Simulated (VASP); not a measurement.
**W: stress against strain**

W (bcc, Im-3m, 15.735 Å³/atom at rest, cube axes along x, y and z) under a strain ε along a cube axis (axis z), the other axes held. PBEsol in VASP (plane waves, PAW), 480 eV, 20×20×20 Γ-centred mesh, Methfessel-Paxton smearing 0.10 eV; the cell holds one atom, so there are no ion positions to relax. Stress is positive for a compressed cell.

Here s stands for strain and y for stress zz.

```csv
strain (%),stress zz (GPa)
-3.00,?
-1.50,8.86
-1.00,5.73
-0.50,2.68
0.00,-0.27
0.50,-3.13
1.00,-5.89
1.50,-8.53
```

**Question.** Fit y against s with a straight line, and predict the withheld value at s = -3.00.

**Answer.** Means: s 0, y -0.079. About the means, the sum of products is -40.610 and the sum of squares of s is 7.0000; the slope is their ratio. Least squares gives y = -0.079 - 5.8014·s. Residuals (row less fit): 0.237, 0.008, -0.142, -0.191, -0.150, -0.010, 0.251; standard error 0.199 (degrees of freedom: 5). The slope gives the elastic constant C11 = 580 ± 8 GPa. At the withheld row, y = -0.079 - 5.8014 × (-3.0) = 17.325 GPa. The calculation gives 18.58 GPa, 1.255 GPa above the prediction (4.6 % of the range of y with this row included). The row lies outside the fitted rows, so this is an extrapolation. From the scatter of the fitted rows alone, a prediction at this place has a standard error of 0.310 GPa, so the miss is 4.0 times that.

One order more, fitted to all 13 runs of the series, follows each within 0.10, so the miss is the next term of a smooth law. In a metal these values are sensitive to mesh and smearing; energies are taken to zero smearing, stresses follow the free energy. Rows are the converged runs of the series near zero and its far end; series whose fitted rows scatter by over a few per cent of the range, as at a crossing or softening among them, aren't shown in this form. Most that stay on the fit to the last digits aren't either.
